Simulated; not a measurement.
BaFI (P4/nmm, No. 129) was calculated with r²SCAN (PAW).

Run with plane-wave cutoff 560 eV, 8×8×4 k mesh (along the axes of the cell as run), Fermi–Dirac smearing 0.01 eV, scalar-relativistic PAW data made under PBE.

Cell (measured lattice):

```cif
data_Ba2F2I2
_chemical_formula_sum 'Ba2 I2 F2'
_space_group_name_H-M_alt 'P 1'
_space_group_IT_number 1
_cell_length_a 4.65400
_cell_length_b 4.65400
_cell_length_c 7.96200
_cell_angle_alpha 90.000
_cell_angle_beta 90.000
_cell_angle_gamma 90.000
loop_
_space_group_symop_operation_xyz
  'x, y, z'
loop_
_atom_site_label
_atom_site_type_symbol
_atom_site_fract_x
_atom_site_fract_y
_atom_site_fract_z
_atom_site_occupancy
Ba1 Ba 0.50000 0.00000 0.17040 1
Ba2 Ba 0.00000 0.50000 0.82960 1
I1 I 0.50000 0.00000 0.65220 1
I2 I 0.00000 0.50000 0.34780 1
F1 F 0.00000 0.00000 0.00000 1
F2 F 0.50000 0.50000 0.00000 1
```

Task: Predict the band gap.

Result: 
- band gap: 4.44 eV

Note: cell and atoms aren't relaxed at this level (largest force component 0.07 eV/Å, pressure 0.6 GPa).

Spin–orbit coupling is not included.

The computed numbers hold no vibrational or temperature effects.

It cost very roughly 90 core-seconds of CPU time.
